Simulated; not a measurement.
Starting geometry of a relaxation of a model of amorphous Al48O72, as a machine-learned potential (CHGNet) left it. It is a model cell: composition and starting density were chosen by hand, and all elements were melted together.

```yaml
crystal:
  lattice:
    - [10.69780, 0.00000, 0.00000]
    - [0.00000, 10.69780, 0.00000]
    - [0.00000, 0.00000, 10.69780]
  atoms:
    - { symbol: Al, position: [0.51473, 0.57801, 0.84864] }
    - { symbol: Al, position: [0.23513, 0.33679, 0.40491] }
    - { symbol: Al, position: [0.54139, 0.04152, 0.81915] }
    - { symbol: Al, position: [0.51430, 0.40283, 0.51314] }
    - { symbol: Al, position: [0.74444, 0.66096, 0.67312] }
    - { symbol: Al, position: [0.79940, 0.14128, 0.84347] }
    - { symbol: Al, position: [0.74610, 0.70673, 0.96163] }
    - { symbol: Al, position: [0.50582, 0.69831, 0.54955] }
    - { symbol: Al, position: [0.24426, 0.64473, 0.89261] }
    - { symbol: Al, position: [0.01880, 0.48331, 0.51469] }
    - { symbol: Al, position: [0.18137, 0.22654, 0.14613] }
    - { symbol: Al, position: [0.27671, 0.56595, 0.61361] }
    - { symbol: Al, position: [0.49837, 0.41309, 0.25062] }
    - { symbol: Al, position: [0.30011, 0.11474, 0.90246] }
    - { symbol: Al, position: [0.86920, 0.28482, 0.08617] }
    - { symbol: Al, position: [0.34729, 0.15860, 0.62243] }
    - { symbol: Al, position: [0.36222, 0.83548, 0.93878] }
    - { symbol: Al, position: [0.22793, 0.05819, 0.41344] }
    - { symbol: Al, position: [0.90776, 0.87573, 0.79955] }
    - { symbol: Al, position: [0.56731, 0.30850, 0.74029] }
    - { symbol: Al, position: [0.02873, 0.05180, 0.97054] }
    - { symbol: Al, position: [0.75469, 0.30067, 0.34554] }
    - { symbol: Al, position: [0.03014, 0.76077, 0.58167] }
    - { symbol: Al, position: [0.12293, 0.30694, 0.68863] }
    - { symbol: Al, position: [0.26049, 0.86233, 0.15977] }
    - { symbol: Al, position: [0.75741, 0.56291, 0.36374] }
    - { symbol: Al, position: [0.49777, 0.69708, 0.24252] }
    - { symbol: Al, position: [0.32678, 0.87879, 0.66527] }
    - { symbol: Al, position: [0.05190, 0.70528, 0.29862] }
    - { symbol: Al, position: [0.71312, 0.05980, 0.27697] }
    - { symbol: Al, position: [0.25425, 0.55373, 0.16911] }
    - { symbol: Al, position: [0.99659, 0.52141, 0.77283] }
    - { symbol: Al, position: [0.77168, 0.80765, 0.45390] }
    - { symbol: Al, position: [0.99668, 0.99099, 0.24115] }
    - { symbol: Al, position: [0.80497, 0.38706, 0.61913] }
    - { symbol: Al, position: [0.56267, 0.00217, 0.53634] }
    - { symbol: Al, position: [0.98172, 0.19391, 0.47444] }
    - { symbol: Al, position: [0.75274, 0.42821, 0.90789] }
    - { symbol: Al, position: [0.06251, 0.46619, 0.00224] }
    - { symbol: Al, position: [0.29378, 0.38230, 0.87683] }
    - { symbol: Al, position: [0.02360, 0.43801, 0.26250] }
    - { symbol: Al, position: [0.03373, 0.74511, 0.03204] }
    - { symbol: Al, position: [0.58313, 0.19252, 0.04043] }
    - { symbol: Al, position: [0.08623, 0.02561, 0.69461] }
    - { symbol: Al, position: [0.27541, 0.77869, 0.40681] }
    - { symbol: Al, position: [0.55535, 0.91801, 0.06542] }
    - { symbol: Al, position: [0.78705, 0.77710, 0.19080] }
    - { symbol: Al, position: [0.45500, 0.18041, 0.31833] }
    - { symbol: O, position: [0.59013, 0.05159, 0.15657] }
    - { symbol: O, position: [0.49364, 0.27183, 0.16838] }
    - { symbol: O, position: [0.82678, 0.25811, 0.49495] }
    - { symbol: O, position: [0.48106, 0.41064, 0.84802] }
    - { symbol: O, position: [0.42857, 0.54996, 0.19638] }
    - { symbol: O, position: [0.74255, 0.29373, 0.78537] }
    - { symbol: O, position: [0.67035, 0.68077, 0.49987] }
    - { symbol: O, position: [0.97541, 0.38865, 0.65221] }
    - { symbol: O, position: [0.62584, 0.18324, 0.35970] }
    - { symbol: O, position: [0.08117, 0.08225, 0.12731] }
    - { symbol: O, position: [0.51112, 0.90233, 0.90580] }
    - { symbol: O, position: [0.03838, 0.32801, 0.12783] }
    - { symbol: O, position: [0.66248, 0.66495, 0.24967] }
    - { symbol: O, position: [0.25625, 0.24950, 0.99913] }
    - { symbol: O, position: [0.06665, 0.57537, 0.14510] }
    - { symbol: O, position: [0.13990, 0.06821, 0.84909] }
    - { symbol: O, position: [0.24239, 0.49723, 0.00556] }
    - { symbol: O, position: [0.23574, 0.69551, 0.26315] }
    - { symbol: O, position: [0.41331, 0.66953, 0.93780] }
    - { symbol: O, position: [0.84392, 0.51350, 0.50630] }
    - { symbol: O, position: [0.27715, 0.17103, 0.27787] }
    - { symbol: O, position: [0.04511, 0.06471, 0.38436] }
    - { symbol: O, position: [0.44406, 0.73967, 0.39165] }
    - { symbol: O, position: [0.68499, 0.94801, 0.42741] }
    - { symbol: O, position: [0.30657, 0.97621, 0.02259] }
    - { symbol: O, position: [0.06013, 0.60742, 0.63700] }
    - { symbol: O, position: [0.23594, 0.20400, 0.50557] }
    - { symbol: O, position: [0.43798, 0.82162, 0.14532] }
    - { symbol: O, position: [0.04222, 0.16966, 0.62797] }
    - { symbol: O, position: [0.57691, 0.65353, 0.71237] }
    - { symbol: O, position: [0.62787, 0.43489, 0.36501] }
    - { symbol: O, position: [0.04616, 0.86476, 0.70609] }
    - { symbol: O, position: [0.61572, 0.07953, 0.67517] }
    - { symbol: O, position: [0.46431, 0.27467, 0.61527] }
    - { symbol: O, position: [0.42926, 0.54202, 0.54425] }
    - { symbol: O, position: [0.05666, 0.83901, 0.18906] }
    - { symbol: O, position: [0.87388, 0.69889, 0.06869] }
    - { symbol: O, position: [0.42883, 0.07622, 0.45871] }
    - { symbol: O, position: [0.88903, 0.03280, 0.75992] }
    - { symbol: O, position: [0.86039, 0.77722, 0.59014] }
    - { symbol: O, position: [0.19434, 0.43117, 0.55297] }
    - { symbol: O, position: [0.97927, 0.89101, 0.95307] }
    - { symbol: O, position: [0.21031, 0.75577, 0.02773] }
    - { symbol: O, position: [0.78620, 0.76605, 0.81388] }
    - { symbol: O, position: [0.70403, 0.31223, 0.03032] }
    - { symbol: O, position: [0.27019, 0.25600, 0.75393] }
    - { symbol: O, position: [0.05873, 0.62425, 0.89852] }
    - { symbol: O, position: [0.09559, 0.79264, 0.43630] }
    - { symbol: O, position: [0.28753, 0.53326, 0.77357] }
    - { symbol: O, position: [0.82410, 0.19074, 0.23061] }
    - { symbol: O, position: [0.67384, 0.07813, 0.92643] }
    - { symbol: O, position: [0.26725, 0.92503, 0.31839] }
    - { symbol: O, position: [0.48510, 0.86427, 0.59986] }
    - { symbol: O, position: [0.68217, 0.81903, 0.06485] }
    - { symbol: O, position: [0.84510, 0.43468, 0.27018] }
    - { symbol: O, position: [0.86482, 0.72123, 0.33519] }
    - { symbol: O, position: [0.37630, 0.03624, 0.74739] }
    - { symbol: O, position: [0.41394, 0.34394, 0.38466] }
    - { symbol: O, position: [0.28315, 0.73006, 0.57124] }
    - { symbol: O, position: [0.47007, 0.17084, 0.91073] }
    - { symbol: O, position: [0.27685, 0.80046, 0.80149] }
    - { symbol: O, position: [0.21505, 0.41092, 0.25308] }
    - { symbol: O, position: [0.09999, 0.39515, 0.84120] }
    - { symbol: O, position: [0.82349, 0.52727, 0.75671] }
    - { symbol: O, position: [0.05091, 0.56044, 0.37566] }
    - { symbol: O, position: [0.66014, 0.56641, 0.94042] }
    - { symbol: O, position: [0.91000, 0.16855, 0.96681] }
    - { symbol: O, position: [0.04906, 0.32885, 0.40067] }
    - { symbol: O, position: [0.83297, 0.94293, 0.23325] }
    - { symbol: O, position: [0.64116, 0.41071, 0.62039] }
    - { symbol: O, position: [0.21935, 0.98595, 0.58231] }
    - { symbol: O, position: [0.89800, 0.43134, 0.98152] }
```

Method: PBE, scalar-relativistic without spin-orbit coupling (plane waves to 420 eV, PAW). Sampling: the zone centre alone; Fermi-Dirac width 0.02 eV; no spin polarisation. The cell may change its volume and shape.

Cut-offs for bonds: Al-Al 2.66 Å, Al-O 2.34 Å, O-O 1.58 Å. Two cations that share two anions don't count as bonded, nor two that share one unless they lie closer than Al-Al 2.59 Å.

Q: What does the relaxation do?

A: The energy falls by 8 meV/atom in 15 steps, and the largest force component goes from 0.34 to 0.010 eV/Å. The calculation finished and met its thresholds. The volume changes by +0.8 %, to 1234.2 Å³ (the energy change holds a step of up to some meV/atom where a fresh plane-wave basis is taken at the new cell). Stress components of up to 0.0 GPa stay. Mean coordination at one set of cut-offs (metal atoms count anions alone where O, N, F or Cl are present): Al 4.98 to 4.96, O 3.32 to 3.31.

Q: Which 12 atoms move most, and how (Å, apart from the cell's own change and a common shift)?

A: 
```csv
atom,dx,dy,dz
Al24,-0.36,-0.36,0.50
O89,0.22,0.37,-0.48
O111,-0.39,-0.09,0.14
O87,-0.31,-0.14,0.14
O92,0.25,-0.27,0.00
O81,-0.19,0.26,0.06
Al10,0.32,0.01,0.00
O68,-0.17,0.20,0.19
Al20,0.09,-0.23,-0.19
O118,0.09,-0.26,-0.13
O120,-0.14,0.05,0.22
Al5,0.16,-0.14,-0.16
```
